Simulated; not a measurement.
Cell and atoms of amorphous Si24O18C12N12H6:

```xyz
72
Lattice="9.8128 0.0000 0.0000 0.0000 9.8128 0.0000 0.0000 0.0000 9.8128" Properties=species:S:1:pos:R:3 pbc="T T T"
Si     3.7608     0.2809     2.6770
Si     1.5515     0.2377     0.2985
Si     3.5691     2.4092     9.2883
Si     7.2395     6.4723     1.6778
Si     6.1935     2.0109     8.0676
Si     8.4891     5.5074     7.3575
Si     7.3333     2.9470     5.6418
Si     1.4000     1.8369     7.4316
Si     2.4184     5.3109     3.4207
Si     9.1985     1.1655     3.6421
Si     3.9563     3.1232     5.7636
Si     4.6098     3.0629     1.4324
Si     4.7070     7.1320     2.9798
Si     9.6419     4.1468     1.7240
Si     1.3874     4.3476     8.7319
Si     2.0207     7.3378     8.3873
Si     4.2705     5.2330     9.3851
Si     6.6840     6.6378     8.2137
Si     5.4223     5.0594     4.0166
Si     8.6830     0.5903     9.1490
Si     2.0612     0.5700     5.1016
Si     7.1216     1.2368     1.4134
Si     0.6089     6.8652     5.3778
Si     8.3939     8.7014     3.9007
O      4.6494     1.5764     8.3058
O      0.8332     3.3880     7.4782
O      2.5422     0.0642     1.5581
O      9.7608     7.8114     4.2032
O      1.5089     8.5610     9.3900
O      6.7389     1.6554     6.5308
O      8.4710     2.3021     4.6575
O      6.5229     4.0074     4.6750
O      3.0828     6.7605     2.8668
O      1.5702     5.7445     4.7500
O      2.4483     1.9561     6.0912
O      6.1864     2.4891     1.7445
O      5.2744     6.6753     4.5385
O      0.9916     1.1707     4.0098
O      8.5250     5.3958     1.8701
O      1.1267     5.9491     8.5190
O      1.2373     4.6106     2.4635
O      9.1672     5.9911     5.9784
C      6.4327     3.9069     7.8815
C      5.1927     8.9079     2.4167
C      0.4507     0.2846     7.0651
C      3.9153     2.0869     2.7975
C      1.3892     9.3284     6.4227
C      6.5209     9.1848     2.1738
C      3.7570     4.2414     4.1278
C      5.6212     5.6529     2.2153
C      8.9714     1.6783     1.8298
C      4.7580     4.8502     1.2509
C      3.8968     2.7763     3.9492
C      1.6797     7.8676     6.5732
N      6.9448     7.1032     0.0591
N      3.0956     4.0535     8.8042
N      9.6680     0.8256     0.7411
N      3.6217     6.8190     8.9059
N      2.1153     1.4718     9.0005
N      7.5414     8.1543     2.4240
N      0.2449     3.8613     0.0982
N      9.1822     9.7102     7.7854
N      7.1311     1.1932     9.3842
N      5.8765     4.9925     8.4251
N      7.5626     4.0472     7.0445
N      3.2880     9.5885     4.2645
H      2.6520     7.6768     6.0782
H      4.1664     7.5908     9.2960
H      7.4656     8.5490     5.0609
H      3.9368     9.0274     4.8129
H      9.6786     2.9545     9.6453
H      7.0149     8.1211     0.1066
```

All values below come from PBE, scalar-relativistic without spin-orbit coupling (plane waves to 420 eV, PAW).

Preparation: random packing, a CHGNet melt and quench, and a DFT relaxation. O and N atoms were pushed apart under 1.9 Å during the dynamics, to hinder bonds among them. The hot cell started wider than the set density and was brought back towards it in steps. It is the lowest in DFT energy of 2 quenches. It is a model cell: composition and starting density were chosen by hand, and all elements were melted together. No dispersion term was used. Its density started from a set value of 2.25 and ended at 2.25 g/cm³. The simulated quench (nominally 470 K/ps over its main leg) is rapid and tends to freeze in more defects than a deposited or slowly cooled glass has. One small periodic cell is one sample of the glass; other quenches scatter about these values. The volume was held where the preparation left it, at a PBE pressure of -0.8 GPa (tension). Stress components on the final sampling reach 3.6 GPa. On a 2×2×2 Γ-centred mesh force components of up to 0.15 eV/Å stay, since the relaxation ran on the zone centre alone.

Cut-offs for bonds: Si-Si 2.60 Å, Si-O 2.08 Å, Si-C 2.19 Å, Si-N 2.08 Å, Si-H 1.70 Å, O-O 1.58 Å, O-C 1.70 Å, O-N 1.64 Å, O-H 1.16 Å, C-C 1.78 Å, C-N 1.74 Å, C-H 1.32 Å, N-N 1.70 Å, N-H 1.28 Å, H-H 0.90 Å. Two cations that share two anions don't count as bonded, nor two that share one unless they lie closer than Si-Si 2.38 Å, Si-C 2.00 Å, C-C 1.63 Å.

Problem. Give the coordination numbers, mean bond lengths and angles.

Solution. 
```json
{
  "Mean coordination of Si": "3.79 (5 with 3, 19 with 4)",
  "Mean coordination of O": "2.06 (17 with 2, 1 with 3)",
  "Mean coordination of C": "3.25 (9 with 3, 3 with 4)",
  "Mean coordination of N": "2.92 (1 with 2, 11 with 3)",
  "Mean coordination of H": "1.00 (6 with 1)",
  "Mean Si-O bond": "1.669 Å (spread 0.055 Å, 37 counted)",
  "Mean Si-N bond": "1.765 Å (spread 0.061 Å, 26 counted)",
  "Mean Si-C bond": "1.887 Å (spread 0.069 Å, 21 counted)",
  "Mean C-C bond": "1.433 Å (spread 0.070 Å, 6 counted)",
  "Bond angle at Si": "mean 108.8°, spread 10.3°",
  "Bond angle at O": "mean 137.6°, spread 21.0°",
  "Bond angle at C": "mean 114.1°, spread 16.4°",
  "Bond angle at N": "mean 119.2°, spread 11.5°"
}
```

Problem. Which atoms depart from the most common coordination of their element?

Solution. Si6 has 3 (O42 1.61 Å, N65 1.76 Å, Si18 2.30 Å); Si11 has 3 (C53 1.85 Å, O35 1.93 Å, C49 1.99 Å); Si14 has 3 (O41 1.66 Å, O39 1.68 Å, N61 1.70 Å); Si18 has 3 (N55 1.74 Å, N64 1.84 Å, Si6 2.30 Å); Si20 has 3 (N62 1.61 Å, N63 1.68 Å, N57 1.73 Å); O35 has 3 (Si8 1.71 Å, Si21 1.75 Å, Si11 1.93 Å); C49 has 4 (C53 1.48 Å, Si9 1.85 Å, Si19 1.86 Å, Si11 1.99 Å); C50 has 4 (C52 1.52 Å, Si4 1.89 Å, Si13 1.90 Å, Si19 1.91 Å); C54 has 4 (H67 1.11 Å, C47 1.50 Å, Si23 1.89 Å, Si16 1.92 Å); N62 has 2 (C45 1.36 Å, Si20 1.61 Å).
